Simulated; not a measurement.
AlP under load (space group I-4m2), PBE with spin-orbit coupling, rigid bands. Condition of this run: biaxial stress in (001) of -4.2 GPa (compression positive) (the target of the relaxation). Band gap 1.20 eV, N_c = 7.39e18 cm⁻³ and N_v = 7.96e18 cm⁻³ at 300 K, conductivity masses along x (a = (0.00, 2.84, 2.62) Å; b = (2.84, 0.00, 2.62) Å; c = (2.84, 2.84, 0.00) Å) of 0.308 mₑ (electrons) and 0.632 mₑ (holes). Take k_BT = 0.02585 eV.

Problem. What built-in voltage has an abrupt junction with N_A = 1e16 and N_D = 1e18 cm⁻³, all dopants ionised?

Solution. V_bi = E_g/e − (k_BT/e) ln(N_c N_v/(N_A N_D)) = 1.20 − 0.02585 × 8.68 = 0.98 V, for the computed gap.

Problem. What thermal injection velocity √(2k_BT/πm) limits a ballistic channel along the direction named?

Solution. 9.69e6 cm/s for electrons and 6.77e6 cm/s for holes, a ratio of √(m_h/m_e) = 1.43, for dilute carriers.

Problem. Find the intrinsic carrier density and the intrinsic Fermi level.

Solution. n_i = √(N_c N_v) exp(−E_g/2k_BT) = 7.67e18 × exp(−23.21) = 6.4e8 cm⁻³. The level lies (k_BT/2) ln(N_v/N_c) = 1 meV from mid-gap (positive towards the conduction band). Each 0.1 eV added to the gap lowers n_i by a factor of 6.9.

Rigid bands with the computed gap; masses take one relaxation time for all states. Geometry: cell and atoms relaxed with PBEsol.
